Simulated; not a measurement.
Given:

```
Si
1.0
    0.00000     2.63083     2.63083
    2.63083     0.00000     2.63083
    2.63083     2.63083     0.00000
Si
2
Direct
  0.00000   0.00000   0.00000
  0.25000   0.25000   0.25000
```

Method: LDA, finite-displacement electron-phonon coupling, linearised Boltzmann equation (plane waves, PAW, scalar-relativistic). Condition of this run: hydrostatic pressure 9 GPa (the target of the relaxation). Geometry: relaxed with this functional, without spin-orbit coupling, then loaded as said.

Problem. Predict the intrinsic electron mobility at 300 K.

Solution. 1740 cm²/(V·s).

Scattering by harmonic phonons alone: no impurities, screening or carrier-carrier scattering, bands fixed at 0 K. On a fine mesh of half the divisions the value is 1767 cm²/(V·s). The mesh was bound by memory.
